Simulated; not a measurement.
The parent structure is ZrO2 (space group P4_2/nmc, No. 137; a = 3.584 Å, c = 5.177 Å).

Now apply this change: cell and atoms relaxed at a pressure of 4.5 GPa.

Levels (PAW): PBEsol (420 eV, scalar-relativistic without spin-orbit coupling); r2SCAN (500 eV, no spin-orbit coupling).

The geometry is relaxed with PBEsol.

- PBEsol band gap: 4.00 eV
- PBEsol smallest direct gap: 4.13 eV
- PBEsol gap character: indirect, A → Γ

With r2SCAN at the same geometry, the band gap grows by 0.62 eV to 4.62 eV; the smallest direct gap rises by 0.627 eV to 4.75 eV; the gap character remains indirect, A → Γ.

Single points use the geometry relaxed with PBEsol. Their cutoffs differ, which shifts pressures a little. Load acts through the strain it causes; cell and atoms are relaxed under it. Whether these cells are dynamically stable was not tested. This is not the structure that ZrO2 has at room temperature and ambient pressure.
